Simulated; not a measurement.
## The (111) surface of TiAl3 in its 1x1 cell (cut with top plane 2 Al, bottom plane 2 Al), outermost plane spacing 0.65 Å in the ideal cut (one of several cuts of this face), with 2 Al a cell over the bulk's ratio

The numbers are results of PBE (plane waves to 420 eV, PAW), not measurements.

Set-up: 34 atoms, Al26Ti8, 10.4 Å thick at the start (thin: gaps and levels are the slab's own); mesh 7x4x1; 0.1 eV smearing; dipole correction on; all atoms relaxed; held to the part of the start's symmetry that mesh and held atoms allow; no spin, no spin-orbit, no U.

- work function of the top face: 4.15 eV
- energy released by relaxation: 0.53 eV
- cost: about 7 core-minutes (a rough figure)
